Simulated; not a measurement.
**Hypothetical P-3m1 Ca3P2: response to strain**

The reference is Ca3P2 (space group P-3m1, No. 164; a = 4.670 Å, c = 7.019 Å; a hypothetical phase, not in the database extracts checked). Axes: x lies along a and z along c of the hexagonal cell.

Strains are applied to the cell and any free atomic positions relax; under biaxial strain the out-of-plane vector relaxes too; under stress the whole cell relaxes.

Computed with r2SCAN, no SOC.

Notes on the quantities. energy relative to the base: free energy F.

| case | hole mass | volume per atom | energy relative to the base |
|---|---|---|---|
| base | 0.25 mₑ along c, 2.3 mₑ across (at Γ) | 26.52 Å³ | 0 meV/atom |
| biaxial strain +4.13 %, plane normal [001], relaxed out of plane | 0.19 mₑ out of plane, 0.97 mₑ in plane (at Γ) | 26.08 Å³ | – |
| isotropic strain +0.61 % | 0.24 mₑ along c, 2.2 mₑ across (at Γ) | 27.00 Å³ | +1.3 meV/atom |
| isotropic strain +1.10 % | 0.24 mₑ along c, 2.2 mₑ across (at Γ) | 27.40 Å³ | … |
| uniaxial strain ε_yy = +1.85 % | 2.1 mₑ along x, 2.0 mₑ along y, 0.24 mₑ along z (at Γ) | 27.01 Å³ | +2.3 meV/atom |
| uniaxial stress, 1 GPa compression along z | 0.19 mₑ along z, 0.94 mₑ across (at Γ) | 25.42 Å³ | +10 meV/atom |
| tensor shear ε_yz = −1.45 % | 2.4 mₑ along x, 2.2 mₑ along y, 0.25 mₑ along z (at Γ) | 26.51 Å³ | +2.7 meV/atom |

### Question
Some entries are withheld; estimate them.

### Answer

- isotropic strain +1.10 %, energy relative to the base: +4.2 meV/atom

The levels and masses belong to the bands next to the band gap. Effective masses come from finite differences of ±0.01 Å⁻¹. Stability under load was not tested beyond the relaxation.
